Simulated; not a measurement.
**BeSe, response to strain**

Consider BeSe in the zinc blende structure (space group F-43m, No. 216; a = 5.178 Å). Axes: x, y, z lie along the cube axes.

Strains are applied to the cell and any free atomic positions relax; under biaxial strain the out-of-plane vector relaxes too; under stress the whole cell relaxes.

Method: PBE, no SOC, earlier PAW set.

Notes on the quantities. energy relative to the base: free energy F.

```json
[
 {"case": "base", "space group": "F-43m (No. 216)", "gap character": "indirect, Γ → X", "energy relative to the base": "0 meV/atom"},
 {"case": "biaxial strain −3.08 %, plane normal [001], relaxed out of plane", "space group": "I-4m2 (No. 119)", "gap character": "indirect, Γ → X", "energy relative to the base": "+15 meV/atom"},
 {"case": "biaxial strain +2.65 %, plane normal [001], relaxed out of plane", "space group": "I-4m2 (No. 119)", "gap character": "indirect, Γ → M", "energy relative to the base": "+9.9 meV/atom"},
 {"case": "biaxial strain +2.77 %, plane normal [111], relaxed out of plane", "space group": "R3m (No. 160)", "gap character": "indirect, Γ → F", "energy relative to the base": "+14 meV/atom"},
 {"case": "biaxial strain +4.20 %, plane normal [111], relaxed out of plane", "space group": "R3m (No. 160)", "gap character": "indirect, Γ → F", "energy relative to the base": "+31 meV/atom"},
 {"case": "isotropic strain −0.91 %", "space group": "F-43m (No. 216)", "gap character": "indirect, Γ → X", "energy relative to the base": "+3.1 meV/atom"},
 {"case": "isotropic strain +0.61 %", "space group": "F-43m (No. 216)", "gap character": "indirect, Γ → X", "energy relative to the base": "+1.3 meV/atom"},
 {"case": "isotropic strain +5.35 %", "space group": "F-43m (No. 216)", "gap character": "indirect, Γ → X", "energy relative to the base": "+90 meV/atom"},
 {"case": "uniaxial stress, 5 GPa tension along x", "space group": "I-4m2 (No. 119)", "gap character": "indirect, Γ → X", "energy relative to the base": "+13 meV/atom"},
 {"case": "tensor shear ε_xy = −3.99 %", "space group": "Imm2 (No. 44)", "gap character": "indirect, Γ → X", "energy relative to the base": "+23 meV/atom"}
]
```

Beyond what the load breaks, stability against distortions was not tested. k-point labels follow each cell's own Brillouin zone.
